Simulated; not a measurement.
Checking a run of the unnamed code on Cd (P-1, 2 atoms in the cell). The aim is a self-consistent single point with DFT, PBEsol, plane waves, PAW files made with PBE.

Cell that was meant: a = 2.9585 Å, b = 2.9585 Å, c = 5.8859 Å, α = 90.00°, β = 90.00°, γ = 120.00°.

Part of the input:

Unnamed-code input:
```yaml
  pseudopotentials: { paw: { folder: ./paw }, kind: paw }
scf:
  occupations: { method: cold, width: 0.01 Ry }
  max_iter: 40
  convergence: { dr2_threshold: 1.0e-22 eV }
output:
  forces: true
  eigenvalues: true
```

Output, abridged:

```
WARN basis.ecutwfc = 420 eV, the default
Pseudopotentials: kind: paw
Pseudopotential: Cd, paw, valence charge 20
   [... lines left out ...]
Space group: P-1 (ITA 2), of the structure as read, at distance tolerance 3.5e-5 Å
k-points: 508 of 1014
PAW frozen core: Cd, regenerated for the run's functional, and the local potential with it
Initial density: superposition of atomic densities (chi_scale 0.1, normalization cell)
Initial wavefunctions: pseudopotential atomic-orbital guess
Eigensolver: davidson
Functional: x = pbesol(κ = 0.804, μ = 0.12345679012345678), c = pbesol(β = 0.046)
SCF iter   1: F=—  HF=-16368.409900 eV  |F-HF|=—  |Δ(HF+E_count)|=         —  Δρ=3.34e-2  dr2=5.93e-1  ethr=3.10e-3  ⟨swp⟩=4.6  Hψ=44027  notcnv=0
all-band conjugate gradients solve this SCF's bands
preconditioner: auto → Kerker (q_TF=auto, 2.679 Å⁻¹)
SCF iter   2: F=—  HF=-16368.275749 eV  |F-HF|=—  |Δ(HF+E_count)|=   1.34e-1  S|Δr|=    0.00e0  Δρ=1.64e-2  dr2=1.49e-1  ethr=1.48e-3  ⟨swp⟩=2.5  Hψ=20581  notcnv=0  defer=33
   [... lines left out ...]
SCF iter  18: F=—  HF=-16368.231847 eV  |F-HF|=—  |Δ(HF+E_count)|=  3.64e-12  S|Δr|=    0.00e0  Δρ=7.19e-12  dr2=2.03e-20  ethr=9.19e-19 (applied; sched 1.00e-12)  ⟨swp⟩=1.0  Hψ=12159  notcnv=0  defer=33
SCF iter  19: F=—  HF=-16368.231847 eV  |F-HF|=—  |Δ(HF+E_count)|=    0.00e0  S|Δr|=    0.00e0  Δρ=1.95e-12  dr2=1.58e-21  ethr=9.19e-19 (applied; sched 1.00e-12)  ⟨swp⟩=1.0  Hψ=12159  notcnv=0  defer=33
SCF iter  20: F=-16368.231847 eV  HF=-16368.231847 eV  |F-HF|=1.82e-12  |Δ(HF+E_count)|=    0.00e0  S|Δr|=    0.00e0  Δρ=4.57e-13  dr2=7.99e-23  ethr=1.00e-12  ⟨swp⟩=1.3  Hψ=26815  notcnv=0
SCF 1 converged in 20 iterations: F = -16368.231847 eV  dr2 = 7.99e-23
Stability not checked (fill_not_monotonic)
Free energy (F): -16368.231847 eV
Internal energy: -16368.232332 eV  (E = F + TS)
E sigma→0 (E₀):  -16368.232009 eV
Entropy (-TS):   0.000484 eV (0.242 meV/atom)
Fermi energy:    13.738324 eV
--- Forces (eV/Å), atoms counted from 1 ---
  atom   1  Cd    -0.00367282     0.00193246    -0.01602217
  atom   2  Cd     0.00367282    -0.00193246     0.01602217
--- Stress (GPa, compression-positive) ---
       -1.519991       0.007271       0.001545
        0.007271      -1.512362      -0.000813
        0.001545      -0.000813      -3.577164
  P = ⅓ Tr σ = -2.2032 GPa (-22.032 kbar)
  The stress holds the Pulay correction. Without it, at fixed plane waves, as pw.x and ABINIT print it: P = -2.2267 GPa
```

**Question.** Can these results be used? Check the input.

**Answer.** The results can be used. The input holds a threshold far tighter than needed, beside a limit on iterations, which can do harm: each further decade of the residual costs iterations, and near the noise of double precision and of the grids the loop may never get there. Here it did none. The run converged in 20 iterations, and against the sound input the free energy is nearly the same (within 1 meV/atom), the pressure stays at -2.20 GPa and the largest force stays at 0.017 eV/Å. It cost iterations: the sound input took 7.

An input that runs soundly differs in these lines (not the only fix; some lines may just follow from the change or write a value another way):
```diff
-  max_iter: 40
-  convergence: { dr2_threshold: 1.0e-22 eV }
```

With that input, the run converged in 7 iterations: free energy E − TS (on the zero of these files) -16368.2318 eV; Fermi level (on the code's own zero) 13.74 eV; pressure -2.20 GPa; largest force (vector length) 0.017 eV/Å (DFT, PBEsol, plane waves, PAW files made with PBE).

On the sound input: the starting cell comes from a database of computed structures (which also holds hypothetical and non-ambient phases and stackings), without a prior relaxation at this level. Its atoms were displaced at random from the sites of space group no. 194. The unnamed code's pressure includes its estimate of the finite-basis (Pulay) stress.
